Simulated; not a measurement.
What pressure 5 GPa does to KCl

Take KCl in the rock salt structure (space group Fm-3m, No. 225; a = 6.243 Å) as the base.

The change: a hydrostatic pressure of 5 GPa.

Calculations: PBEsol, no SOC. k-mesh 9×9×9 (Γ-centred); smearing 0.05 eV (Fermi–Dirac).

- Volume per atom: 25.54 Å³ (base 30.41 Å³)
- Density: 2.42 g/cm³ (base 2.04 g/cm³)
- Lattice parameter a: 5.890 Å (base 6.243 Å)
- Enthalpy H = E + PV relative to the base's energy: +0.86 eV/atom
- Band gap: 5.74 eV (base 5.10 eV)
- Gap character: direct at Γ (base direct at Γ)
- Width of the top valence band: 0.58 eV (base 0.50 eV)
- Electron mass: 0.41 mₑ (at Γ) (base 0.43 mₑ (at Γ))
- Valley order (the lowest conduction-band minima on the path, energy above the VBM, named in the base's zone): Γ 5.74 eV; X along ⟨100⟩ 6.09 eV (base Γ 5.10 eV; X along ⟨100⟩ 6.37 eV)

Load acts through the strain it causes; cell and atoms are relaxed under it. Masses are band curvatures over ±0.01 Å⁻¹ around the edge. Stability against distortions was not tested. The rock salt structure was kept throughout: real KCl has already changed to the CsCl structure at this pressure, so these values describe compressed, metastable rock salt. The CsCl phase was not computed.
